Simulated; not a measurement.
The parent structure is Os in the hcp (Mg type) structure (space group P6_3/mmc, No. 194; a = 2.739 Å, c = 4.317 Å). Axes: x lies along a and z along c of the hexagonal cell.

Method: r2SCAN, PAW, 500 eV (spin-orbit coupling left out), earlier PAW set.

Free-standing slabs (1 atom(s) a layer) normal to the z axis with 15 Å of vacuum; in-plane cell held at bulk.

A slab of 6 layers was cut from it and its atoms relaxed. Results:

```csv
quantity,base,after
excess energy per area of both faces (slab less bulk energy over the cell's area: twice a surface energy) (uncertain by up to 0.1 J/m²),–,6.4 J/m²
shortest interatomic distance,2.676 Å,2.606 Å
```

For comparison, the shortest interatomic distance in the other runs: 4 layers gives 2.618 Å; 2 layers gives 2.557 Å.

Slab and bulk use different k-meshes, which limits the precision of the excess energy. No phonon test of stability was made. The final runs are not spin-polarised.
